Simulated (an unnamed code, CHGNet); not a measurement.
How the lattice parameter a of antifluorite Rb2S moves with the method

No measured value is used here.

```json
[
 {"level (code)": "CHGNet-r²SCAN (CHGNet)", "value (Å)": "7.762"},
 {"level (code)": "PBE (unnamed code)", "value (Å)": "7.833"},
 {"level (code)": "PBE-D4 (unnamed code)", "value (Å)": "?"},
 {"level (code)": "r²SCAN-D4 (unnamed code)", "value (Å)": "7.745"},
 {"level (code)": "HSE06 (unnamed code)", "value (Å)": "7.782"}
]
```

**Question.** What belongs in the gaps?

**Answer.** 
- PBE-D4 (unnamed code), value (Å): 7.767

Cutoffs and k meshes differ between the levels. The unnamed code's density-functional and Hartree–Fock values are scalar-relativistic unless marked +SOC, with PAW data made under PBE.

Machine-learned potentials (CHGNet-r²SCAN) are trained on DFT data, which may include these solids.
